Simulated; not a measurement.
Migration barriers: interstitial H in wurtzite AlN, charge state +1

Consider interstitial H in wurtzite AlN, charge state +1. All values below come from PBE, PAW (plane waves to 420 eV).

Settings: 72 host sites, the relaxed PBE lattice, the Γ point alone, smearing 0.01 eV, spin-restricted, no image-charge correction. No zero-point or tunnelling terms. The charge state is imposed; whether it is stable for some Fermi level was not computed. Sites that were not tried may lie lower.

Barriers: single points on a 2×2×2 k-point mesh shifted by half a step along c at the bands' geometries (they differ from the bands' own by up to 0.05 eV, and are uncertain by about as much).

```
Route                        Start site over the lowest site run (eV)  Hop (Å)  Forward barrier (eV)  Backward barrier (eV)                Neighbours at the start   Neighbours at the saddle                        Saddle order  Forward, on the band's own sampling (eV)
---------------------------  ----------------------------------------  -------  --------------------  ---------------------  -------------------------------------  -------------------------  ----------------------------------  ----------------------------------------
a direct jump of one H atom                                      0.15     1.25                  0.72                   0.72  2 Al at 2.01, Al at 2.04; N at 1.04 Å  Al at 1.72; 2 N at 1.41 Å  not checked, on a symmetry element                                      0.77
```

Paths come from climbing-image nudged elastic band runs.  A band can be held on a symmetry element, so unchecked saddle points there may be too high.

The whole set of runs took very roughly 0.4 core-hours.
